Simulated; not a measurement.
(MgSe)6/(CdSe)6 rock salt (001) superlattice on BaO (CdSe held in this type, which need not be the stable form)

A (001) superlattice of 6 layers of MgSe and 6 of CdSe (both in the rock salt type), in-plane lattice that of BaO; the cell holds Mg6Se12Cd6 (CdSe held in this type, which need not be the stable form).

The numbers are results of PBE (plane waves to 420 eV, PAW), not measurements. No spin–orbit coupling; PBE gaps are too small against experiment. Its k-point mesh 8×8×1, Fermi–Dirac width 0.01 eV.

The period comes out as 34.07 Å. The in-plane lattice vector comes out as 3.941 Å. The strain of bulk MgSe held on this lattice, in plane and along the normal is +1.20 %, then -0.70 %. The strain of bulk CdSe held on this lattice, in plane and along the normal is -2.85 %, then +2.31 % and the PBE gap of the superlattice over the mesh and listed points off it is closed, bands overlapping by 0.2 eV.

```yaml
crystal:
  lattice:
    - [3.94120, 0.00000, 0.00000]
    - [0.00000, 3.94120, 0.00000]
    - [0.00000, 0.00000, 34.06506]
  atoms:
    - { symbol: Mg, position: [0.00000, 0.00000, 0.99978] }
    - { symbol: Se, position: [0.50000, 0.50000, 0.00014] }
    - { symbol: Mg, position: [0.50000, 0.50000, 0.08051] }
    - { symbol: Se, position: [0.00000, 0.00000, 0.08031] }
    - { symbol: Mg, position: [0.00000, 0.00000, 0.16059] }
    - { symbol: Se, position: [0.50000, 0.50000, 0.16071] }
    - { symbol: Mg, position: [0.50000, 0.50000, 0.24102] }
    - { symbol: Se, position: [0.00000, 0.00000, 0.24090] }
    - { symbol: Mg, position: [0.00000, 0.00000, 0.32110] }
    - { symbol: Se, position: [0.50000, 0.50000, 0.32130] }
    - { symbol: Mg, position: [0.50000, 0.50000, 0.40182] }
    - { symbol: Se, position: [0.00000, 0.00000, 0.40146] }
    - { symbol: Cd, position: [0.00000, 0.00000, 0.48606] }
    - { symbol: Se, position: [0.50000, 0.50000, 0.48446] }
    - { symbol: Cd, position: [0.50000, 0.50000, 0.57162] }
    - { symbol: Se, position: [0.00000, 0.00000, 0.57129] }
    - { symbol: Cd, position: [0.00000, 0.00000, 0.65779] }
    - { symbol: Se, position: [0.50000, 0.50000, 0.65756] }
    - { symbol: Cd, position: [0.50000, 0.50000, 0.74382] }
    - { symbol: Se, position: [0.00000, 0.00000, 0.74404] }
    - { symbol: Cd, position: [0.00000, 0.00000, 0.82998] }
    - { symbol: Se, position: [0.50000, 0.50000, 0.83032] }
    - { symbol: Cd, position: [0.50000, 0.50000, 0.91555] }
    - { symbol: Se, position: [0.00000, 0.00000, 0.91714] }
```
